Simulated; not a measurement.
We consider rock-salt LaN, described by r²SCAN+SOC (PAW).

Settings: plane-wave cutoff 560 eV, 12×12×12 k mesh, Fermi–Dirac smearing 0.01 eV, PAW data made under PBE.

The cell is scaled about its equilibrium volume:

| V (Å³/atom) | P (GPa) | direct gap at Γ (eV) | smallest gap on the k mesh (eV) |
|---|---|---|---|
| 17.540 | 9.05 | 3.597 | 0.005 |
| 17.913 | 5.76 | 3.552 | 0.106 |
| 18.286 | 2.74 | 3.508 | 0.012 |
| 18.659 | 0.00 | 3.466 | 0.121 |
| 19.033 | -2.50 | 3.426 | 0.221 |
| 19.406 | -4.75 | 3.386 | 0.313 |
| 19.779 | -6.77 | 3.346 | 0.396 |

The fundamental gap (0.12 eV at the equilibrium volume, with added k points) lies elsewhere than Γ–Γ.
